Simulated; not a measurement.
# By hand: energy of one form of TiO2 over another

This concerns the energy of one form of TiO2 over another. The value is E(A) − E(B), in meV per atom.

A: TiO2 (Pbcn), 12 atoms in the cell; spin state with PBE: run without spin.
```
CELL_PARAMETERS angstrom
     -4.57919     0.00000     0.00000
      0.00000     0.00000    -4.92335
      0.00000    -5.57352     0.00000
ATOMIC_POSITIONS crystal
  Ti 0.50000 0.25000 0.32257
  Ti 0.50000 0.75000 0.67743
  Ti 0.00000 0.75000 0.17743
  Ti 0.00000 0.25000 0.82257
  O  0.27112 0.91904 0.38049
  O  0.72888 0.08096 0.61951
  O  0.22888 0.41904 0.11951
  O  0.77112 0.58096 0.88049
  O  0.77112 0.08096 0.11951
  O  0.22888 0.91904 0.88049
  O  0.72888 0.58096 0.38049
  O  0.27112 0.41904 0.61951
```

B: TiO2 (rutile, P4₂/mnm), 6 atoms in the cell; spin state with PBE: run without spin. Conventional cell: a = b = 4.643 Å, c = 2.964 Å, α = β = γ = 90.00°.

Method: PAW, neutral cells at 0 K with nuclei at rest, on structures from PBE. The program runs with its default PAW set. Other levels take these structures. The lattices are those relaxed with PBE, so at other levels the solids can be strained, which adds to the spread. A dispersion term (D3(BJ), or D4 for r2SCAN) was computed beside these levels and is taken off wherever the name lacks it.

Total energies of the cells in eV, at zero smearing width. They compare only within one column; the weights balance every element.

```tsv
cell	atoms	weight	PBE	RPBE
A: TiO2 (Pbcn)	12	+1	-14554.67385	-14585.72897
B: TiO2 (rutile)	6	−2	-7277.30514	-7292.84770
```

PBE: (-14554.67385) − 2 × (-7277.30514) = -0.064 eV; dividing by 12 atoms gives -5 meV/atom.

RPBE: (-14585.72897) − 2 × (-7292.84770) = -0.034 eV; dividing by 12 atoms gives -3 meV/atom.

What follows from the PBE value: Against the thermal energy at 300 K, k_BT = 25.9 meV, the difference of 5.3 meV per atom is 0.20 k_BT. To turn the order at 1000 K, where k_BT = 86.2 meV, the higher one would need 0.061 k_B per atom more entropy.
